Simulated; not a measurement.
Start of a relaxation of WSe2 on TaS2 (TaS2 trigonal-prismatic (1H); WSe2 trigonal-prismatic (1H); facing atoms over hollows or bridges; layers strained to one cell):

```yaml
crystal:
  lattice:
    - [3.31285, 0.00000, 0.00000]
    - [-1.65642, 2.86901, 0.00000]
    - [0.00000, 0.00000, 27.60000]
  atoms:
    - { symbol: S, position: [0.66667, 0.33333, 0.32609] }
    - { symbol: Ta, position: [0.33333, 0.66667, 0.38297] }
    - { symbol: S, position: [0.66667, 0.33333, 0.43986] }
    - { symbol: Se, position: [0.33333, 0.66667, 0.55217] }
    - { symbol: W, position: [0.00000, 0.00000, 0.61304] }
    - { symbol: Se, position: [0.33333, 0.66667, 0.67391] }
```

The numbers are results of PBE+D3(BJ) (plane waves to 420 eV, PAW), not measurements. Scalar-relativistic, without spin–orbit coupling; the runs are not spin-polarised. Its k-point mesh 15×15×1, Fermi–Dirac width 0.05 eV. A dipole correction is on.

Held fixed: the whole cell; free forces relaxed under 0.012 eV/Å.

Problem. What does it relax into, and how much energy is released?

Solution. The energy falls by 0.009 eV, and the end has space group P3m1, which the start had and the run cannot lower; the largest move of an atom within the cell is 0.099 Å (Se6).

```yaml
crystal:
  lattice:
    - [3.31285, 0.00000, 0.00000]
    - [-1.65642, 2.86901, 0.00000]
    - [0.00000, 0.00000, 27.60000]
  atoms:
    - { symbol: S, position: [0.66667, 0.33333, 0.32965] }
    - { symbol: Ta, position: [0.33333, 0.66667, 0.38640] }
    - { symbol: S, position: [0.66667, 0.33333, 0.44303] }
    - { symbol: Se, position: [0.33333, 0.66667, 0.54904] }
    - { symbol: W, position: [0.00000, 0.00000, 0.60961] }
    - { symbol: Se, position: [0.33333, 0.66667, 0.67032] }
```
